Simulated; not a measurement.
**Effect of Li interstitial (started 1.80 Å from the nearest host atom), symmetric start on LaB6**

The parent structure is a 14-atom supercell of LaB₆ (space group Pm-3m, No. 221; a = 4.153 Å) at its relaxed geometry.

Modification: a neutral Li interstitial (started 1.80 Å from the nearest host atom), symmetric start, atoms relaxed at fixed cell.

Computed with r2SCAN/PAW, without spin-orbit coupling. Γ-centred 8×8×8 mesh, Fermi–Dirac width 0.05 eV.

```tsv
quantity	base	changed	shift
pressure	0.0 GPa	8.4 GPa	+8.4 GPa
final site of the added atom	–	8 B at 2.24 Å	–
```

Final structure:

```xyz
15
Lattice="4.1525 -4.1525 0.0000 0.0000 4.1525 -4.1525 0.0000 4.1525 4.1525" Properties=species:S:1:pos:R:3 pbc="T T T"
La     0.0230    -0.3491     0.0230
La     0.0230     4.5016     0.0230
B      0.8573     2.0763     2.1055
B      0.8573     2.0763    -2.0594
B      3.3413     2.0763     2.0932
B      3.3413     2.0763    -2.0470
B      2.1055     2.0763     0.8573
B      2.0931     2.0763    -3.2952
B      2.0932     2.0763     3.3413
B      2.1055     2.0763    -0.8112
B      2.0993     0.8186     2.0993
B      2.0993     0.8187    -2.0532
B      2.0993     3.3339     2.0993
B      2.0993     3.3339    -2.0532
Li     0.0231     2.0763     0.0231
```

Cost of the whole job for the changed cell (relaxation, final SCF and bands): very roughly 9 core-minutes.

The cell is small, so the values are those of an ordered compound at a high defect concentration; dilute-limit values will differ. The Li started on a site of lower symmetry (cell Imm2) and relaxed to the midpoint between two La atoms (cell I4/mmm). No start without symmetry was tried here, so it may sit on a saddle. All final runs are without spin polarisation. An odd electron count without spin: LiLa2B12 and LaB6. The defect cell is not spin-polarised.
